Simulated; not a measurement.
Consider a 16-atom cell of (B,Al)N started in the wurtzite structure, site fractions B 0.500, Al 0.500, short-range order 0.00 in the first shell of the mixed sites (0 is random, a negative value favours unlike neighbours), space group Pm at the end. Its start:

```
CELL_PARAMETERS angstrom
      5.80532     0.00000     0.00000
      0.00000     4.89261    -0.00347
      0.00000    -0.00328     4.58260
ATOMIC_POSITIONS crystal
  Al 0.00000 0.33145 0.00005
  B  0.50000 0.33990 0.00611
  B  0.27654 0.83527 0.00524
  B  0.72346 0.83527 0.00524
  Al 0.26934 0.16018 0.50182
  Al 0.73066 0.16018 0.50182
  B  0.50000 0.66366 0.46347
  Al 0.00000 0.68251 0.49320
  N  0.00000 0.31851 0.40589
  N  0.50000 0.36950 0.34784
  N  0.28111 0.81379 0.34739
  N  0.71889 0.81379 0.34739
  N  0.28031 0.15226 0.90724
  N  0.71969 0.15226 0.90724
  N  0.50000 0.66020 0.86488
  N  0.00000 0.71126 0.90318
```

The mixing enthalpy is taken against the end members in the wurtzite type (which need not be the stable form of BN), relaxed in the same cell and mesh.

Level of theory: PBE (plane waves to 420 eV, PAW). Scalar-relativistic, without spin–orbit coupling; PBE gaps are too small against experiment. Its k-point mesh 3×4×4, Fermi–Dirac width 0.01 eV.

```csv
end member,weight,volume per atom (Å³),PBE gap (eV)
BN,0.500,5.97,5.23
AlN,0.500,10.64,4.03
```

### Question
Predict the alloy's volume, bond lengths, mixing enthalpy and gap.

### Answer
- volume per atom = 8.19 Å³
- Al–N bonds = 1.860 Å on average, from 1.797 to 1.924 (16)
- B–N bonds = 1.648 Å on average, from 1.547 to 1.751 (16)
- mixing enthalpy per site of the mixed sublattice = 539 meV
- departure of the mean lattice parameter from Vegard's line = +0.4 %
- PBE gap over the mesh and listed points off it = 4.53 eV
